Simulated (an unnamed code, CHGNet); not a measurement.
**How the enthalpy of formation of CsCl-type PdIn moves with the method**

No measured value is used here.

```json
[
 {"level (code)": "CHGNet 0.3.0", "value (eV/atom)": "-0.462"},
 {"level (code)": "LDA (unnamed code)", "value (eV/atom)": "-0.541"},
 {"level (code)": "PBE (unnamed code)", "value (eV/atom)": "-0.486"},
 {"level (code)": "PBEsol-D3(BJ) (unnamed code)", "value (eV/atom)": "-0.578"},
 {"level (code)": "r²SCAN (unnamed code)", "value (eV/atom)": "?"},
 {"level (code)": "PBE0 (unnamed code)", "value (eV/atom)": "?"},
 {"level (code)": "Hartree–Fock (unnamed code)", "value (eV/atom)": "-0.949"}
]
```

**Question.** Fill in the missing entries.

**Answer.** 
- r²SCAN (unnamed code), value (eV/atom): -0.571
- PBE0 (unnamed code), value (eV/atom): -0.757

Density-functional levels without +SOC have no spin–orbit coupling, which shifts binding energies of heavy elements. Hartree–Fock: an element that serves as reference has a cell well above its measured volume. Each level is taken at its own relaxed cell. Cutoffs and k meshes differ between the levels. The unnamed code's density-functional and Hartree–Fock values are scalar-relativistic unless marked +SOC, with PAW data made under PBE.

Machine-learned potentials (CHGNet 0.3.0) are trained on DFT data: a solid inside that data is no test of them.
